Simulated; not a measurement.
# PbI2 (R-3m, No. 166, 6 atoms in the cell; start COD 9009143)

Level of theory: r²SCAN+rVV10 (plane waves, PAW).

Settings: plane-wave cutoff 560 eV, 8×8×8 k mesh, Fermi–Dirac smearing 0.01 eV, scalar-relativistic PAW data made under PBE.

Cell (relaxed at this level):

Space group R-3m, hexagonal axes (No. 166); a = b = 4.559 Å, c = 42.413 Å, α = β = 90.00°, γ = 120.00°

```csv
atom,site,symmetry,x,y,z
Pb,3a,-3m,0.0000,0.0000,0.0000
Pb,3b,-3m,0.0000,0.0000,0.5000
I,6c,3m,0.0000,0.0000,0.1223
I,6c,3m,0.0000,0.0000,0.2890
```
(The calculation used a cell of 6 atoms; values per cell refer to that cell.)

| Property | Result |
|---|---|
| band gap | 2.60 eV |

Note: the relaxation could not lower the start's symmetry, so a distorted cell can lie lower.

Spin–orbit coupling is not included; with these elements it can move the gap by several tenths of an eV or more.

The computed numbers hold no vibrational or temperature effects.
